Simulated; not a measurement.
**(ZnS)11/(ZnSe)3 zinc blende (001) superlattice on ZnSe**

A (001) superlattice of 11 double layers of ZnS and 3 of ZnSe (both in the zinc blende type), in-plane lattice that of ZnSe; the cell holds Zn14S11Se3.

Calculation: PBE (plane waves to 420 eV, PAW). Spin–orbit coupling is left out; PBE gaps are too small against experiment. Its k-point mesh 6×6×1, Fermi–Dirac width 0.01 eV.

The period is 36.62 Å. The in-plane lattice vector comes out as 4.054 Å, the strain of bulk ZnS held on this lattice, in plane and along the normal is +5.32 %, then -6.40 % and the PBE gap of the superlattice over the mesh and listed points off it is 1.49 eV.

```
CELL_PARAMETERS angstrom
      4.05397     0.00000     0.00000
      0.00000     4.05397     0.00000
      0.00000     0.00000    36.62214
ATOMIC_POSITIONS crystal
  Zn 0.00000 0.00000 0.00225
  S  0.50000 0.00000 0.03719
  Zn 0.50000 0.50000 0.07205
  S  0.00000 0.50000 0.10683
  Zn 0.00000 0.00000 0.14161
  S  0.50000 0.00000 0.17640
  Zn 0.50000 0.50000 0.21118
  S  0.00000 0.50000 0.24596
  Zn 0.00000 0.00000 0.28075
  S  0.50000 0.00000 0.31553
  Zn 0.50000 0.50000 0.35032
  S  0.00000 0.50000 0.38510
  Zn 0.00000 0.00000 0.41989
  S  0.50000 0.00000 0.45467
  Zn 0.50000 0.50000 0.48946
  S  0.00000 0.50000 0.52424
  Zn 0.00000 0.00000 0.55903
  S  0.50000 0.00000 0.59381
  Zn 0.50000 0.50000 0.62860
  S  0.00000 0.50000 0.66338
  Zn 0.00000 0.00000 0.69816
  S  0.50000 0.00000 0.73301
  Zn 0.50000 0.50000 0.76796
  Se 0.00000 0.50000 0.80698
  Zn 0.00000 0.00000 0.84600
  Se 0.50000 0.00000 0.88510
  Zn 0.50000 0.50000 0.92421
  Se 0.00000 0.50000 0.96323
```
